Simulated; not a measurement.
Sn: response to strain

Take Sn (space group I4_1/amd, No. 141; a = 5.9496 Å, c = 3.2135 Å; relaxed with 0.1 eV smearing) as the base. Axes: x, y, z lie along a, b, c of the conventional cell.

Strains are applied to the cell and any free atomic positions relax; under biaxial strain the out-of-plane vector relaxes too.

Method: PBE (PAW, spin-orbit coupling left out), earlier PAW set.

Candidates:
(a) biaxial strain −3.35 %, plane normal [001], relaxed out of plane
(b) strain tensor (xx, yy, zz, yz, xz, xy) = (+2.40, +0.55, +1.34, −1.24, +1.17, +0.12) %
(c) biaxial strain +2.00 %, plane normal [001], relaxed out of plane
(d) biaxial strain −4.59 %, plane normal [001], relaxed out of plane
(e) uniaxial strain ε_xx = +1.31 %

Notes on the quantities. energy relative to the base: free energy F.

Q: Order them by energy relative to the base, lowest first.

A: (e) uniaxial strain ε_xx = +1.31 % (+0.9 meV/atom), (c) biaxial strain +2.00 %, plane normal [001], relaxed out of plane (+6.5 meV/atom), (b) strain tensor (xx, yy, zz, yz, xz, xy) = (+2.40, +0.55, +1.34, −1.24, +1.17, +0.12) % (+9.0 meV/atom), (a) biaxial strain −3.35 %, plane normal [001], relaxed out of plane (+20 meV/atom), (d) biaxial strain −4.59 %, plane normal [001], relaxed out of plane (+39 meV/atom)

A biaxial case was relaxed in a doubled cell and then solved in the primitive one. Stability against distortions was not tested.
